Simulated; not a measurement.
Take CuAu (space group P4/mmm, No. 123; relaxed with 0.1 eV smearing) as the base.

```
CELL_PARAMETERS angstrom
      2.86941     0.00000     0.00000
      0.00000     2.86941     0.00000
      0.00000     0.00000     3.64523
ATOMIC_POSITIONS crystal
  Cu 0.00000 0.00000 0.00000
  Au 0.50000 0.50000 0.50000
```

Cartesian axes are those of the cell as printed.

Method: Kohn–Sham DFT with the PBE functional, run with PAW and 420 eV plane waves, scalar-relativistic without spin-orbit coupling.

Strains are applied to the cell and any free atomic positions relax.

One change was made to it. Results:

| quantity | base | after |
|---|---|---|
| shortest interatomic distance | 2.727 Å | 2.706 Å |
| energy relative to the base (free energy F) | 0 meV/atom | +1.4 meV/atom |

### Question
Which of these changes matches the shifts?
A) tensor shear ε_xz = +0.57 %
B) tensor shear ε_xz = +1.71 %
C) tensor shear ε_xz = +2.00 %
D) tensor shear ε_xz = +0.29 %
E) tensor shear ε_xz = +1.14 %

### Answer
E, tensor shear ε_xz = +1.14 %. For comparison, the shortest interatomic distance in the other runs: tensor shear ε_xz = +0.29 % gives 2.722 Å; tensor shear ε_xz = +0.57 % gives 2.716 Å; tensor shear ε_xz = +1.71 % gives 2.695 Å; tensor shear ε_xz = +2.00 % gives 2.689 Å.

No phonon test of stability was made. All final runs are without spin polarisation.
